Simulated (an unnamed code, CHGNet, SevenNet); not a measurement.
## MgCl₂ (R-3m, No. 166): properties by level of theory

```tsv
level (code)	equilibrium lattice constant a (Å)	lattice parameter c (Å)
CHGNet 0.3.0	3.708	19.068
SevenNet-0	3.683	21.970
LDA (unnamed code)	3.568	17.107
PBE-D3(BJ) (unnamed code)	3.624	17.602
r²SCAN+rVV10 (unnamed code)	3.625	17.517
```

Caveats: the structure is the same layered one, but with the gaps between layers too wide against the first-principles cells, as the PBE and PBE+U training data lack dispersion (SevenNet-0, and less so CHGNet 0.3.0); the cell moved over 20 % in volume from its start (SevenNet-0); the relaxation could not lower the start's symmetry, so the cell can be a saddle point above a distorted one (CHGNet 0.3.0, SevenNet-0, PBE-D3(BJ)). The unnamed code's density-functional and Hartree–Fock values are scalar-relativistic unless marked +SOC, with PAW data made under PBE.

Static lattice: no zero-point or thermal effects.

The unnamed code is a quantum-chemistry and plane-wave program.
